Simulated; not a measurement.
Starting geometry of a relaxation of a model of amorphous Si21O42 on 4H silicon carbide (0001), as a relaxation without the moments of this run left it. It is a model cell: composition and starting density were chosen by hand.

```xyz
159
Lattice="9.2823 0.0000 0.0000 0.0000 10.7182 0.0000 0.0000 0.0000 20.5949" Properties=species:S:1:pos:R:3 pbc="T T T"
C      0.0557     1.7855     0.3712
C      1.6804     4.4035     0.4146
C      9.2705     7.1391     0.4703
C      1.4754     9.8160     0.2509
C      3.2688     1.5984     0.2180
C      4.6828     4.4348     0.5450
C      2.9716     7.0083     0.2282
C      4.5528     9.8412     0.3926
C      6.3117     1.7210     0.3595
C      7.7381     4.5373     0.3507
C      6.2108     7.0779     0.1766
C      7.6174     9.9794     0.1981
C      0.0029     0.0104     2.8298
C      1.6273     2.6647     2.8078
C      0.0606     5.3516     2.8571
C      1.5778     8.0639     2.8492
C      3.0761    10.7139     2.9393
C      4.6908     2.6684     2.8391
C      3.1407     5.3837     2.9528
C      4.6484     8.0279     2.7474
C      6.1856     0.0035     2.9398
C      7.7810     2.7165     2.8413
C      6.2255     5.3982     2.9113
C      7.7388     8.0855     2.7754
C      1.5693     0.9194     5.4135
C      0.0685     3.5871     5.3771
C      1.5936     6.2934     5.4034
C      0.0346     8.9708     5.3673
C      4.6674     0.9191     5.4154
C      3.1442     3.6100     5.3976
C      4.6735     6.3029     5.4245
C      3.1387     8.9585     5.4138
C      7.7575     0.9084     5.4125
C      6.2397     3.6051     5.3723
C      7.7915     6.2931     5.3465
C      6.2006     8.9472     5.3835
C      0.0286     0.0567     7.9774
C      1.6435     2.7147     7.9250
C      0.0603     5.4059     7.9050
C      1.5803     8.0916     7.9081
C      3.1346     0.0682     7.9687
C      4.7182     2.7379     7.8510
C      3.1289     5.4236     8.0131
C      4.6740     8.0807     7.9784
C      6.2058     0.0222     8.0129
C      7.8082     2.7096     7.9164
C      6.2310     5.4250     7.8992
C      7.7752     8.0918     7.8277
Si     9.2231     0.0511     0.8677
Si     1.6424     2.5612     0.7907
Si     0.0578     5.3681     0.9303
Si     1.5109     8.0041     0.9079
Si     3.0141    10.6618     1.0863
Si     4.7258     2.6316     0.8451
Si     3.1699     5.3115     1.0838
Si     4.5911     7.9740     0.6937
Si     6.1329    10.6927     1.0936
Si     7.8369     2.6856     0.8858
Si     6.1808     5.3496     1.0259
Si     7.7278     8.1022     0.7730
Si     1.5396     0.9115     3.4900
Si     0.0745     3.5663     3.4331
Si     1.5841     6.2796     3.4777
Si     0.0143     8.9583     3.4357
Si     4.6440     0.9091     3.5071
Si     3.1447     3.5723     3.4678
Si     4.6753     6.2941     3.4949
Si     3.1270     8.9191     3.4804
Si     7.7589     0.9156     3.4661
Si     6.2309     3.5885     3.4493
Si     7.7926     6.2916     3.4180
Si     6.1832     8.9186     3.4503
Si     0.0311     0.0278     6.0296
Si     1.6166     2.7004     6.0159
Si     0.0523     5.3889     5.9362
Si     1.5793     8.0811     6.0050
Si     3.1249     0.0368     6.0381
Si     4.6877     2.7143     5.9775
Si     3.1318     5.3981     6.0388
Si     4.6710     8.0783     6.0564
Si     6.2001     0.0080     6.0359
Si     7.7911     2.7033     5.9487
Si     6.2349     5.4051     5.9297
Si     7.7720     8.0797     5.9539
Si     0.0999     1.8497     8.5559
Si     1.5869     4.4804     8.5584
Si     0.0290     7.2136     8.4670
Si     1.5787     9.8787     8.5475
Si     3.2159     1.8641     8.5678
Si     4.6973     4.5077     8.4946
Si     3.1093     7.2280     8.6203
Si     4.6281     9.8516     8.6570
Si     6.2379     1.8329     8.4927
Si     7.7835     4.5131     8.1672
Si     6.2508     7.2193     8.4980
Si     7.7756     9.8465     8.5446
Si     6.9315     6.4209    19.1548
Si     7.8203     8.0260    10.7073
Si     4.9255     2.8543    10.7710
Si     5.0278     3.1607    15.7999
Si     0.5833    10.6844    16.1787
Si     1.0543     3.0566    11.2033
Si     2.3542     6.1147    19.1682
Si     2.9421     9.0228    10.9155
Si     1.5747     9.7893    18.9353
Si     8.9653     3.5258    14.6829
Si     7.5786     1.6814    16.6233
Si     0.2189     7.2912    17.9086
Si     4.9918     8.1001    15.2223
Si     8.4184     6.5996    15.1239
Si     4.1231     0.2760    19.5400
Si     6.9229     0.7559    19.4583
Si     6.9155     6.9767    13.2895
Si     2.5179     9.7753    14.0265
Si     6.4228     3.9437    13.2368
Si     2.2836     1.8804    14.8226
Si     4.6868     5.7989    17.1279
O      0.5000    10.3017    17.7729
O      4.4465     6.5851    15.7156
O      5.7924     4.1147    14.7136
O      7.7544     1.4768    18.2312
O      8.0553     7.5156    18.5870
O      6.0103     1.9143    16.1972
O      7.7946     9.5855    10.1999
O      5.4914     0.4225    18.6507
O      4.8472     4.3719    10.1443
O      3.6658     2.6299    15.1279
O      1.6752     9.8024    10.2026
O      8.3160     0.4275    15.8307
O      2.2245     4.5155    19.6570
O      4.6372     4.1660    17.0079
O      3.0233    10.3915    18.4826
O      3.0185     7.4843    10.2814
O      9.1476     7.4422    16.2680
O      0.1727     2.0157    10.2027
O      9.0995     5.1682    14.8918
O      0.9619     5.9004    18.2067
O      3.5690     6.3230    18.1371
O      2.6363     0.6806    13.7556
O      7.8464     7.8997    12.3287
O      4.3339     9.7462    10.3235
O      6.4668     7.2554    10.1522
O      5.5508     7.7335    13.6547
O      6.7075     5.4696    12.6852
O      8.3948     3.0167    16.1151
O      6.1711     1.9906    10.1445
O      7.5583     4.9026    19.5155
O      3.5126     2.0880    10.2641
O      6.1391     6.1876    17.7420
O      1.4734     8.2098    18.4486
O      9.1433     7.2457    10.1250
O      1.4178     4.3696    10.2005
O      1.6451     1.2131    16.1604
O      7.9054     3.2421    13.4442
O      1.1245     9.6530    14.9727
O      1.1511     2.9536    14.3093
O      5.3601     3.0840    12.3349
O      3.6882     9.0928    14.9242
O      2.6310     9.0737    12.5259
```

Computed with PBE, scalar-relativistic without spin-orbit coupling (plane waves to 420 eV, PAW). Sampling: a 2×1×1 Γ-centred mesh; Fermi-Dirac width 0.01 eV; collinear spin, started from moments on atoms (at the end a net moment of 2.0 μB). The cell may change along c alone.

Bonds are counted up to C-C 1.78 Å, C-Si 2.19 Å, C-O 1.70 Å, Si-Si 2.60 Å, Si-O 1.92 Å, O-O 1.58 Å. Two cations that share two anions don't count as bonded, nor two that share one unless they lie closer than C-C 1.63 Å, C-Si 2.00 Å, Si-Si 2.38 Å.

Question: What does the relaxation do?

Answer: The energy falls by 1 meV/atom in 17 steps, and the largest force component goes from 0.46 to 0.018 eV/Å. The calculation finished and met its thresholds. The volume changes by -0.0 %, to 2048.3 Å³. Stress components of up to 1.3 GPa stay. Mean coordination at one set of cut-offs (metal atoms count anions alone where O, N, F or Cl are present; crystal and film together): C 3.94 to 3.94, Si 3.99 to 3.99, O 2.00 to 2.00.

Question: How do the atoms move (Å, apart from the cell's own change and a common shift)?

Answer: 
```tsv
atom	dx	dy	dz
O143	0.18	0.13	0.22
Si110	0.19	-0.03	-0.04
O136	0.15	-0.04	-0.04
Si109	-0.13	-0.03	0.06
O122	-0.06	0.02	-0.09
Si113	0.08	0.03	0.07
C3	0.02	-0.01	-0.11
O144	-0.05	0.07	0.07
O156	-0.02	-0.09	-0.04
O158	-0.07	-0.05	0.00
Si117	-0.03	-0.04	0.04
Si114	-0.05	-0.02	-0.03
C1	-0.01	0.00	-0.06
O155	-0.05	-0.01	-0.04
O154	-0.01	0.05	-0.02
Si108	-0.01	0.00	0.05
Si103	-0.04	0.03	0.02
O131	-0.04	-0.03	0.01
O153	0.02	-0.04	-0.01
O149	-0.04	-0.02	0.02
C6	0.00	-0.01	0.05
Si106	0.02	-0.03	-0.03
O159	-0.02	-0.04	-0.01
Si115	-0.02	0.04	0.01
O138	-0.04	-0.01	-0.01
Si116	0.01	-0.04	-0.02
O139	0.02	-0.04	-0.02
O157	-0.01	0.04	0.00
Si60	0.04	-0.01	-0.01
O130	0.03	0.02	0.01
O119	-0.01	-0.04	0.01
O134	0.04	-0.01	0.01
O145	-0.01	0.01	-0.03
Si112	0.03	0.01	0.01
Si54	0.00	-0.03	0.01
Si51	0.00	0.03	-0.02
Si59	0.03	0.01	0.01
O127	0.00	-0.02	-0.02
Si55	-0.03	0.01	0.01
Si50	-0.03	-0.01	-0.01
O137	-0.02	-0.02	-0.01
O120	-0.01	0.01	0.02
O150	0.02	-0.01	-0.02
Si52	-0.02	-0.01	-0.01
O123	0.00	-0.01	-0.02
Si58	0.02	-0.01	0.00
O121	0.00	0.01	-0.02
Si104	-0.01	-0.01	-0.02
O125	0.02	0.00	0.01
O118	0.00	-0.02	-0.01
O140	0.01	0.01	0.01
O147	-0.02	0.00	0.00
Si49	0.00	0.02	-0.01
Si100	-0.01	-0.02	0.00
Si99	-0.01	0.02	0.00
O126	-0.01	0.02	0.00
O146	-0.01	0.01	0.01
Si102	0.01	0.01	-0.01
Si101	-0.01	-0.01	0.00
O148	-0.01	0.01	0.01
C7	0.01	0.01	0.01
Si111	0.01	0.00	0.00
O152	0.00	0.01	-0.01
O129	0.00	0.01	-0.01
Si57	0.01	-0.01	0.00
O133	-0.01	-0.01	0.00
C2	-0.01	0.00	0.01
O141	-0.01	-0.01	0.01
Si105	0.01	0.00	0.01
C12	0.01	-0.01	0.00
O142	0.00	0.00	0.01
Si107	0.00	0.01	-0.01
O132	0.01	0.00	0.00
Si97	0.00	0.01	0.00
Si56	0.00	0.00	0.01
Si86	0.00	0.01	-0.01
O128	-0.01	0.00	0.00
Si91	0.00	0.00	-0.01
C45	0.00	0.00	0.01
Si63	-0.01	0.00	0.00
C9	0.01	0.00	0.01
Si90	0.00	0.01	-0.01
O124	0.00	0.00	0.01
Si93	0.00	0.00	0.01
C43	0.00	0.00	-0.01
O135	0.01	0.00	0.00
Si79	0.00	0.00	-0.01
C19	0.00	0.00	0.01
C11	0.01	0.00	0.00
Si62	0.00	0.00	-0.01
C15	0.00	0.00	-0.01
Si66	-0.01	0.00	0.00
C48	0.00	0.00	0.01
C41	0.00	0.00	0.01
O151	0.00	0.00	0.01
Si89	0.00	0.01	0.00
Si88	0.00	0.00	0.00
C10	0.01	0.00	0.00
Si71	0.00	0.00	0.00
Si72	0.01	0.00	0.00
Si69	0.00	0.00	0.00
Si53	0.00	0.00	0.00
C20	0.00	0.00	0.00
C46	0.00	0.00	0.00
C42	0.00	0.00	0.00
Si70	0.01	0.00	0.00
Si61	0.00	0.00	0.00
C36	0.00	0.00	0.00
Si75	0.00	0.00	0.00
Si68	0.00	0.00	0.00
C18	0.00	0.00	0.00
C8	0.00	0.00	0.00
C5	0.00	0.00	0.00
Si95	0.00	0.00	0.00
C37	0.00	0.00	0.00
Si76	0.00	0.00	0.00
Si96	0.00	0.00	0.00
C39	0.00	0.00	0.00
C34	0.00	0.00	0.00
C47	0.00	0.00	0.00
C44	0.00	0.00	0.00
Si74	0.00	0.00	0.00
Si67	0.00	0.00	0.00
Si64	0.00	0.00	0.00
Si80	0.00	0.00	0.00
C38	0.00	0.00	0.00
Si92	0.00	0.00	0.00
Si77	0.00	0.00	0.00
C28	0.00	0.00	0.00
Si81	0.00	0.00	0.00
C32	0.00	0.00	0.00
C29	0.00	0.00	0.00
Si85	0.00	0.00	0.00
C35	0.00	0.00	0.00
C31	0.00	0.00	0.00
C4	0.00	0.00	0.00
Si73	0.00	0.00	0.00
C14	0.00	0.00	0.00
C23	0.00	0.00	0.00
C40	0.00	0.00	0.00
Si65	0.00	0.00	0.00
C27	0.00	0.00	0.00
Si83	0.00	0.00	0.00
Si82	0.00	0.00	0.00
C26	0.00	0.00	0.00
C33	0.00	0.00	0.00
Si78	0.00	0.00	0.00
Si94	0.00	0.00	0.00
Si84	0.00	0.00	0.00
C22	0.00	0.00	0.00
C16	0.00	0.00	0.00
Si87	0.00	0.00	0.00
C24	0.00	0.00	0.00
Si98	0.00	0.00	0.00
C17	0.00	0.00	0.00
C13	0.00	0.00	0.00
C21	0.00	0.00	0.00
C25	0.00	0.00	0.00
C30	0.00	0.00	0.00
```
